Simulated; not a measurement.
Start from CdGa2Se4 (space group I-4, No. 82; a = 5.8681 Å, c = 10.9788 Å). Axes: x, y, z lie along a, b, c of the conventional cell.

The values are results of PBE, no SOC, not measurements.

Modification: the cell is scaled by 0.9850 in all directions; the atoms relax in the strained cell.

### Question
Predict the stress tensor and what it implies for the stiffness.

### Answer
Stress of the strained cell less that of the base (GPa, compression positive):
```
   1.56    0.00    0.00
   0.00    1.56    0.00
   0.00    0.00    1.66
```

Then B = −ΔP/(ΔV/V₀) with ΔV/V₀ = -0.0443 gives secant stiffness values (nonlinear terms included at this strain): B (at held cell shape, above the free-shape value) ≈ 36 GPa.

As a check, the harmonic strain energy −½ V₀ Δσ:ε is 6.1 meV/atom; the computed energy rise is 5.7 meV/atom.

No phonon test of stability was made.
